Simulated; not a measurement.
The reference is BAs in the zinc blende structure (space group F-43m, No. 216; a = 4.7679 Å). Axes: x, y, z lie along the cube axes.

Structures relaxed with DFT with PBEsol, PAW potentials and a 420 eV plane-wave cutoff, without spin-orbit coupling.

Base:

Simulated powder pattern, Cu Kα1, λ = 1.54056 Å (kinematic, ideal powder, no thermal factors, no anomalous dispersion; the 8 strongest lines at most, above 2 %, up to 2θ = 90°):

```tsv
2θ (°)	I/Imax (%)	hkl
32.50	100	(111)
37.70	40	(200)
54.38	40	(220)
64.80	40	(311)
68.06	9.5	(222)
80.51	6.3	(400)
89.53	17	(331)
```

One thing is altered: biaxial strain −3.00 %, plane normal [001], relaxed out of plane (Cartesian); in-plane vectors clamped, the third vector and the atoms free.

Task: How do the reflections move or split?

Result: 
Simulated powder pattern, Cu Kα1, λ = 1.54056 Å (kinematic, ideal powder, no thermal factors, no anomalous dispersion; the 8 strongest lines at most, above 2 %, up to 2θ = 90°):

| 2θ (°) | I/Imax (%) | hkl |
|---|---|---|
| 33.03 | 100 | (111) |
| 37.11 | 14 | (020) |
| 38.91 | 25 | (200) |
| 54.86 | 27 | (220) |
| 56.21 | 13 | (202) |
| 64.32 | 14 | (131) |
| 66.76 | 25 | (311) |
| 69.29 | 9.4 | (222) |

The indices refer to the base's conventional cell; one index is shown for lines that coincide. The space group is now I-4m2 (No. 119).

No phonon test of stability was made.
